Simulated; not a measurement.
Start from CaO in the rock salt structure (space group Fm-3m, No. 225; a = 4.767 Å). Axes: x, y, z lie along the cube axes.

Method: DFT with PBEsol, PAW potentials and a 420 eV plane-wave cutoff, scalar-relativistic without spin-orbit coupling.

Before the change:

The smallest direct gap comes out as 3.92 eV.

Modification: tensile biaxial strain of 2.50 % in the plane normal to [111], as in epitaxy on a mismatched substrate; the out-of-plane cell vector and the atoms relax.

**Question.** How does this affect the smallest direct gap?

**Answer.** The smallest direct gap shrinks by 0.05 eV, from 3.92 eV to 3.87 eV.

**Question.** Estimate the effect on the in-plane stress.

**Answer.** The mean in-plane stress (compression positive) is -5.6 GPa.

No phonon test of stability was made.
